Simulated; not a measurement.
**HfO2, pressure series**

Start from HfO2 in the fluorite structure (space group Fm-3m, No. 225; a = 5.0438 Å).

Cell and atoms are relaxed at each pressure.

Calculations: PBEsol, without spin-orbit coupling.

```csv
pressure (GPa),band gap (eV)
-2,3.67
-1,3.68
0,3.69
0.9,?
2.1,3.71
4.5,3.73
9,3.76
15,3.80
```

**Question.** Fit E_g = E₀ + αP + βP² to the rows shown and predict the withheld row.

**Answer.** Least squares on the printed values gives E₀ = 3.69 eV, α = 9.24 meV/GPa, β = -0.13 meV/GPa² (largest residual 0.00 eV); this predicts 3.70 eV, and the run gives 3.70 eV, in agreement.

Spin-orbit coupling, missing from the scalar runs, can matter with Hf. Load acts through the strain it causes; cell and atoms are relaxed under it. Whether these cells are dynamically stable was not tested. No other phases were tried under pressure. This is not the structure that HfO2 has at room temperature and ambient pressure.
